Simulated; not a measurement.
Structure of liquid or glassy (it is in mid-quench) Zn₃₀O₁₂N₁₂ (periodic cell): The frame is taken from the quench, at a set temperature of 1522 K (mean kinetic temperature of the ramp that ends there 1654 K), run with the CHGNet potential and a short-range wall. O and N atoms were pushed apart under 1.9 Å during the dynamics, to hinder bonds among them. The volume is set by the preparation, not predicted. It is a model cell: composition and starting density were chosen by hand, and all elements were melted together. Levels lie close to the Fermi energy in this frame, and no moments were tried. The stretch lasted under a few ps.

```xyz
54
Lattice="8.6241 0.0000 0.0000 0.0000 8.6241 0.0000 0.0000 0.0000 8.6241" Properties=species:S:1:pos:R:3 pbc="T T T"
Zn     7.3051     2.9834     3.8929
Zn     0.3749     4.4388     3.9747
Zn     3.6786     7.0361     1.2651
Zn     1.2828     1.5683     1.5306
Zn     6.3277     8.2974     5.7338
Zn     5.8395     8.2401     1.3380
Zn     6.3720     5.3479     5.2124
Zn     7.3665     5.6990     2.0333
Zn     5.6699     2.5795     7.7133
Zn     2.0495     4.7255     0.2570
Zn     4.8187     4.3605     0.8771
Zn     3.7629     1.4924     1.3297
Zn     8.1354     1.5682     5.7722
Zn     1.0264     6.8918     1.0949
Zn     2.5158     3.1540     7.0305
Zn     4.9685     2.7911     4.2029
Zn     7.5029     5.9031     7.5270
Zn     8.0945     0.5303     3.1139
Zn     0.3172     7.2267     4.1613
Zn     6.5507     2.7801     1.3615
Zn     4.8103     5.1598     7.0792
Zn     5.2342     6.8538     3.6195
Zn     2.1595     1.6488     4.5083
Zn     3.0557     7.9413     4.6110
Zn     2.7005     5.9342     5.6402
Zn     8.6019     2.5476     8.0595
Zn     2.6138     4.5727     2.5824
Zn     2.2919     0.6503     7.4771
Zn     5.1849     7.4851     7.8670
Zn     0.4461     7.7839     7.2821
O      4.8389     2.5893     2.3012
O      2.8235     4.3343     4.6660
O      8.0645     1.3696     1.1826
O      6.8216     6.9457     0.2503
O      6.5462     4.6602     3.3855
O      6.2799     3.2608     5.8928
O      7.6451     0.4431     7.0745
O      0.9467     6.1388     7.9901
O      1.1664     3.6532     1.9439
O      2.6732     7.4300     6.8080
O      6.7515     7.9993     3.2374
O      7.1282     3.9759     8.4855
N      0.2614     1.9394     4.0549
N      1.5931     7.6657     2.8536
N      2.5028     0.2386     2.8964
N      8.3455     5.9390     5.6505
N      1.1897     1.9108     6.7439
N      4.8632     0.7457     0.0505
N      5.0654     1.1456     5.1361
N      4.2800     5.5758     2.1624
N      3.5754     0.9582     5.5904
N      5.2248     6.7752     5.6538
N      4.1400     3.4835     8.0107
N      2.9330     0.0956     0.5817
```

All values below come from PBE, scalar-relativistic without spin-orbit coupling (plane waves to 420 eV, PAW). Sampling: one k-point at (1/4, 1/4, 1/4); Fermi-Dirac width 0.1 eV; no spin polarisation. One k-point is coarse where levels lie close to the Fermi energy, as here: forces can move by some tenths of an eV/Å on a denser mesh.

What static pressure (without the ions' kinetic part) does the frame have on this sampling and cutoff?

127.6 kbar

Which atoms bear the largest forces, and how large is the r.m.s. force component?

N51 (4.31 eV/Å along [0.90, 0.39, -0.19]), N48 (4.16 eV/Å along [0.86, -0.15, -0.48]), N54 (3.90 eV/Å along [-0.79, -0.49, -0.38]), N49 (3.85 eV/Å along [-0.88, -0.35, 0.33]), Zn9 (3.82 eV/Å along [0.44, -0.72, -0.54]), N53 (3.08 eV/Å along [-0.78, 0.54, -0.30]), Zn19 (2.97 eV/Å along [-0.19, -0.78, 0.60]), Zn27 (2.89 eV/Å along [0.63, 0.31, 0.71]). The r.m.s. component is 1.23 eV/Å.
